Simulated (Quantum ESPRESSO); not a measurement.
Quantum ESPRESSO run on MgO (Fm-3m, 2 atoms in the cell): dielectric-response calculation.

Computed with PBE, SSSP 1.1.2 efficiency (PBE) pseudopotentials (plane waves; Quantum ESPRESSO).

```xyz
2
Lattice="-2.0987 0.0000 2.0987 0.0000 2.0987 2.0987 -2.0987 2.0987 0.0000" Properties=species:S:1:pos:R:3 pbc="T T T"
Mg     0.0000     0.0000     0.0000
O     -2.0987     2.0987     2.0987
```

Reference input (self-consistent single point, DFT, PBE, plane waves, SSSP 1.1.2 efficiency (PBE) pseudopotentials): ecutwfc = 55 Ry; ecutrho = 440 Ry; occupations = smearing; smearing = fd; degauss = 0.00147 Ry; potentials = {Mg: Mg.pbe-n-kjpaw_psl.0.3.0.UPF, O: O.pbe-n-kjpaw_psl.0.1.UPF}; K_POINTS = automatic 10 10 10 0 0 0; conv_thr = 1e-10 Ry; mixing_beta = 0.3. This run's input differs from it in these lines:

```diff
@@ -13,7 +13,6 @@
     ntyp = 2
-    ecutwfc = 55
-    ecutrho = 440
-    occupations = 'smearing'
-    smearing = 'fd'
-    degauss = 0.00147
+    ecutwfc = 44
+    ecutrho = 352
+    occupations = 'fixed'
+    nbnd = 6
 /
```

Step 2 (ph.x):

```fortran
phonons at the zone centre
&inputph
    prefix = 'scf'
    outdir = './work'
    tr2_ph = 1.0d-14
    trans = .false.
    epsil = .true.
    zeu = .true.
/
0.0 0.0 0.0
```

Output (repeated stretches shortened):

Output of step 1:

```
     Self-consistent Calculation

     iteration #  1     ecut=    44.00 Ry     beta= 0.30

     total energy              =     -75.48133909 Ry
     estimated scf accuracy    <       0.38638365 Ry

     iteration #  2     ecut=    44.00 Ry     beta= 0.30

     total energy              =     -75.53198273 Ry
     estimated scf accuracy    <       0.02371483 Ry

     iteration #  3     ecut=    44.00 Ry     beta= 0.30

     total energy              =     -75.53495204 Ry
     estimated scf accuracy    <       0.00631099 Ry

   [... 8 blocks of this kind left out ...]

     iteration # 12     ecut=    44.00 Ry     beta= 0.30

     total energy              =     -75.53594938 Ry
     estimated scf accuracy    <          3.8E-10 Ry

     iteration # 13     ecut=    44.00 Ry     beta= 0.30
     End of self-consistent calculation

     highest occupied, lowest unoccupied level (ev):     5.7346   10.5594

!    total energy              =     -75.53594938 Ry
     estimated scf accuracy    <          2.1E-11 Ry

     convergence has been achieved in  13 iterations

     Forces acting on atoms (cartesian axes, Ry/au):

     atom    1 type  1   force =     0.00000000    0.00000000    0.00000000
     atom    2 type  2   force =     0.00000000    0.00000000    0.00000000

     Total force =     0.000000     Total SCF correction =     0.000000

          total   stress  (Ry/bohr**3)                   (kbar)     P=       53.65
   0.00036469   0.00000000   0.00000000           53.65        0.00        0.00
   0.00000000   0.00036469  -0.00000000            0.00       53.65       -0.00
   0.00000000  -0.00000000   0.00036469            0.00       -0.00       53.65

   JOB DONE.
```

Output of step 2:

```
     Reading xml data from directory:

     ./work/scf.save/
     file Mg.pbe-n-kjpaw_psl.0.3.0.UPF: wavefunction(s)  3S renormalized
     file O.pbe-n-kjpaw_psl.0.1.UPF: wavefunction(s)  2P renormalized

     G-vector sticks info
     --------------------
     sticks:   dense  smooth     PW     G-vecs:    dense   smooth      PW
     Sum         757     379    121                13851     4957     941

     Reading collected, re-writing distributed wavefunctions in ./work/

     Number and degeneracy of irreps per q-point
       N         xq(1)         xq(2)         xq(3)   N irreps
       1   0.000000000   0.000000000   0.000000000       2
        3   3

     Calculation of q =    0.0000000   0.0000000   0.0000000

     phonons at the zone centre

     bravais-lattice index     =            2
     lattice parameter (alat)  =       7.9319  a.u.
     unit-cell volume          =     124.7580 (a.u.)^3
     number of atoms/cell      =            2
     number of atomic types    =            2
     kinetic-energy cut-off    =      44.0000  Ry
     charge density cut-off    =     352.0000  Ry
     convergence threshold     =      1.0E-14
     beta                      =       0.7000
     number of iterations used =            4
     Exchange-correlation= PBE
                           (   1   4   3   4   0   0   0)

     crystal axes: (cart. coord. in units of alat)
               a(1) = ( -0.5000  0.0000  0.5000 )
               a(2) = (  0.0000  0.5000  0.5000 )
               a(3) = ( -0.5000  0.5000  0.0000 )

     reciprocal axes: (cart. coord. in units 2 pi/alat)
               b(1) = ( -1.0000 -1.0000  1.0000 )
               b(2) = (  1.0000  1.0000  1.0000 )
               b(3) = ( -1.0000  1.0000 -1.0000 )

     Atoms inside the unit cell:

     Cartesian axes

     site n.  atom      mass           positions (alat units)
        1  Mg     24.3050   tau(    1) = (    0.00000    0.00000    0.00000  )
        2  O      15.9990   tau(    2) = (   -0.50000    0.50000    0.50000  )

     49 Sym.Ops. (with q -> -q+G )

     G cutoff =  560.9642  (  13851 G-vectors)     FFT grid: ( 36, 36, 36)
     number of k points=    47
                       cart. coord. in units 2pi/alat
        k(    1) = (   0.0000000   0.0000000   0.0000000), wk =   0.0020000
        k(    2) = (  -0.1000000   0.1000000  -0.1000000), wk =   0.0160000
        k(    3) = (  -0.2000000   0.2000000  -0.2000000), wk =   0.0160000
   [... 44 lines left out ...]

     ./Mg.pbe-n-kjpaw_psl.0.3.0.UPF
     Pseudo is Projector augmented-wave + core cor, Zval =  2.0
     Shape of augmentation charge: PSQ
     Using radial grid of 1129 points,  4 beta functions with:
     Q(r) pseudized with 0 coefficients

     ./O.pbe-n-kjpaw_psl.0.1.UPF
     Pseudo is Projector augmented-wave + core cor, Zval =  6.0
     Shape of augmentation charge: BESSEL
     Using radial grid of 1095 points,  4 beta functions with:
     Q(r) pseudized with 0 coefficients

     Mode symmetry, O_h (m-3m)  point group:

     Electric field:
     Dielectric constant
     Born effective charges as d Force / d E

     Atomic displacements:
     There are    2 irreducible representations

     Representation     1      3 modes -  To be done

     Representation     2      3 modes -  To be done

     Electric Fields Calculation

      iter #   1   av.it.:   6.7
      thresh= 1.000E-02 alpha_mix =  0.700 |ddv_scf|^2 =  1.208E-08

      iter #   2   av.it.:  11.9
      thresh= 1.099E-05 alpha_mix =  0.700 |ddv_scf|^2 =  6.151E-10

   [... 2 blocks of this kind left out ...]

      iter #   5   av.it.:  12.1
      thresh= 5.142E-08 alpha_mix =  0.700 |ddv_scf|^2 =  2.382E-16

     End of electric fields calculation

          Dielectric constant in cartesian axis

          (       3.109655378      -0.000000000      -0.000000000 )
          (      -0.000000000       3.109655378       0.000000000 )
          (      -0.000000000       0.000000000       3.109655378 )

          Effective charges (d Force / dE) in cartesian axis without acoustic sum rule applied (asr)

           atom    1  Mg    Mean Z*:        1.95081
      Ex  (        1.95081        0.00000       -0.00000 )
      Ey  (        0.00000        1.95081        0.00000 )
      Ez  (       -0.00000        0.00000        1.95081 )
           atom    2  O     Mean Z*:       -1.93091
      Ex  (       -1.93091       -0.00000        0.00000 )
      Ey  (        0.00000       -1.93091       -0.00000 )
      Ez  (        0.00000       -0.00000       -1.93091 )

          Effective charges Sum: Mean:        0.01990
              0.01990        0.00000        0.00000
             -0.00000        0.01990       -0.00000
              0.00000       -0.00000        0.01990

          Effective charges (d Force / dE) in cartesian axis with asr applied:
           atom    1  Mg    Mean Z*:        1.94086
      E*x (        1.94086        0.00000       -0.00000 )
      E*y (       -0.00000        1.94086        0.00000 )
      E*z (       -0.00000        0.00000        1.94086 )
           atom    2  O     Mean Z*:       -1.94086
      E*x (       -1.94086       -0.00000        0.00000 )
      E*y (        0.00000       -1.94086       -0.00000 )
      E*z (        0.00000       -0.00000       -1.94086 )
   JOB DONE.
```

The run converged in 13 iterations. 

Summary of the result:
```
Property                                                                                            Result
----------------------------------------------------------------------------------------  ----------------
Free energy E − TS                                                                           -1027.7189 eV
Top of the valence band (on the code's own zero)                                                   5.73 eV
Gap on the k-point mesh                                                                            4.82 eV
Pressure                                                                                          5.36 GPa
ε∞ at this k-point mesh, which may be far from converged in small-gap cells (xx, yy, zz)  3.11, 3.11, 3.11
Born charges at this mesh (mean of the diagonal, e)                                       Mg 1.94, O -1.94
```

The starting cell has typed, rounded lattice constants, without a prior relaxation at this level. Its lattice was rescaled by up to half a per cent.
